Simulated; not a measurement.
A structure of silicene on silicene (facing atoms over hollows or bridges; silicene a predicted or substrate-bound sheet, here free) off equilibrium:

```
CELL_PARAMETERS angstrom
      3.84708     0.00000     0.00000
     -1.92354     3.33167     0.00000
      0.00000     0.00000    22.23000
ATOMIC_POSITIONS crystal
  Si 0.33333 0.66667 0.40486
  Si 0.66667 0.33333 0.42465
  Si 0.00000 0.00000 0.57535
  Si 0.33333 0.66667 0.59514
```

All values below come from PBE (plane waves to 420 eV, PAW). Scalar-relativistic, without spin–orbit coupling. Its k-point mesh 12×12×1, Fermi–Dirac width 0.05 eV. A dipole correction is on.

What forces act on the atoms (eV/Å, in the order given)?


| atom | Fx | Fy | Fz |
|---|---|---|---|
| Si1 | 0.000 | 0.000 | -0.138 |
| Si2 | 0.000 | 0.000 | 0.106 |
| Si3 | 0.000 | 0.000 | -0.106 |
| Si4 | 0.000 | 0.000 | 0.139 |
